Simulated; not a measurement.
SrTiO₃ under load (space group P4/mmm), the program with PBEsol with spin-orbit coupling, rigid bands. Condition of this run: biaxial stress xx = yy = -1 GPa (compression positive) (the target of the relaxation). Band gap 1.82 eV, N_c = 5.21e19 cm⁻³ and N_v = 2.09e20 cm⁻³ at 300 K, conductivity masses along y (a = (3.90, 0.00, 0.00) Å; b = (0.00, 3.90, 0.00) Å; c = (0.00, 0.00, 3.89) Å) of 0.630 mₑ (electrons) and 1.93 mₑ (holes). Take k_BT = 0.02585 eV.

What thermal injection velocity √(2k_BT/πm) limits a ballistic channel along the direction named?

6.78e6 cm/s for electrons and 3.87e6 cm/s for holes, a ratio of √(m_h/m_e) = 1.75, for dilute carriers.

A film of it is 2 nm thick, with its normal along the direction named. Estimate the confinement energies in an infinite well.

ħ²π²/(2m t²) = 0.376 eV·nm²/(m/mₑ × t²) gives 149 meV for electrons and 48.7 meV for holes, so the gap would widen to about 2.02 eV. Finite barriers and nonparabolic bands lower this, and with several valleys or bands the heaviest mass along the normal sets the lowest level, not this average.

Find the intrinsic carrier density and the intrinsic Fermi level.

n_i = √(N_c N_v) exp(−E_g/2k_BT) = 1.04e20 × exp(−35.20) = 5.4e4 cm⁻³. The level lies (k_BT/2) ln(N_v/N_c) = 18 meV from mid-gap (positive towards the conduction band). Each 0.1 eV added to the gap lowers n_i by a factor of 6.9.

Rigid bands with the computed gap. PBEsol puts this gap well below the measured one, so the real intrinsic density is many orders of magnitude lower. The masses take one relaxation time for all states.
